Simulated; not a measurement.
Reference: PbSe (Fm-3m), PBEsol with spin-orbit coupling, rigid bands (plane waves, PAW); axes and stresses refer to this cell.

```yaml
crystal:
  lattice:
    - [0.00000, 3.05080, 3.05080]
    - [3.05080, 0.00000, 3.05080]
    - [3.05080, 3.05080, 0.00000]
  atoms:
    - { symbol: Pb, position: [0.00000, 0.00000, 0.00000] }
    - { symbol: Se, position: [0.50000, 0.50000, 0.50000] }
```

hole conductivity mass: 0.29 mₑ
Seebeck coefficient, p-type 1e19 cm⁻³: 353 μV/K
Seebeck coefficient, n-type 1e19 cm⁻³: -274 μV/K

Task: Change: biaxial stress xx = yy = 1 GPa (compression positive). What happens to hole conductivity mass, Seebeck coefficient, p-type 1e19 cm⁻³, Seebeck coefficient, n-type 1e19 cm⁻³?

Result: hole conductivity mass shrinks to 0.28 mₑ; Seebeck coefficient, p-type 1e19 cm⁻³ rises to 384 μV/K; Seebeck coefficient, n-type 1e19 cm⁻³ increases in size to -297 μV/K.

Task: Change: biaxial stress xx = yy = 2 GPa (compression positive). What happens to hole conductivity mass, Seebeck coefficient, p-type 1e19 cm⁻³, Seebeck coefficient, n-type 1e19 cm⁻³?

Result: hole conductivity mass decreases to 0.23 mₑ; Seebeck coefficient, p-type 1e19 cm⁻³ grows to 399 μV/K; Seebeck coefficient, n-type 1e19 cm⁻³ increases in size to -316 μV/K.

Masses are for dilute carriers at 300 K, harmonic means over directions unless an axis is named. Seebeck coefficients are for the stated density at 300 K, with one relaxation time for all states and whether or not that doping can be reached. Stresses and pressures are the targets of the relaxation.  The structure type is held under load, also where the real crystal would transform. PBEsol with spin-orbit coupling inverts the order of the band edges of PbSe at L: its gap widens under this load (0.31, 0.34 and 0.37 eV), while the real crystal has normal order and a gap that narrows under pressure. The masses, Seebeck coefficients and their trends here belong to the inverted bands and shouldn't be carried over to real PbSe.
